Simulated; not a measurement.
MgF₂ (Pa-3, No. 205, 12 atoms in the cell; start mp-1746; a measured phase of this formula has another space group) was calculated with LDA (PAW).

Settings: plane-wave cutoff 520 eV, 8×8×8 k mesh, Fermi–Dirac smearing 0.01 eV, scalar-relativistic PAW data made under PBE.

Cell (relaxed at this level):

MgF2 is modelled in the cubic space group Pa-3 (No. 205), Pearson symbol cP12. Cell: a = b = c = 4.868 Å, α = β = γ = 90.00°. Mg on 4a is surrounded by 6 F at 1.988 Å (octahedral). F on 8c is surrounded by 3 Mg at 1.988 Å (trigonal planar). (Neighbours: up to the widest gap in distance over summed covalent radii, below 1.35, at either atom; cation-cation and far metal-metal contacts left out.)

Problem. What does this level give for the band gap?

Solution. 
band gap: 7.10 eV (on the SCF k mesh)

Note: the relaxation could not lower the start's symmetry, so the cell can be a saddle point above a distorted one.

A start named mp-… is a Materials Project structure, which need not be a measured phase.
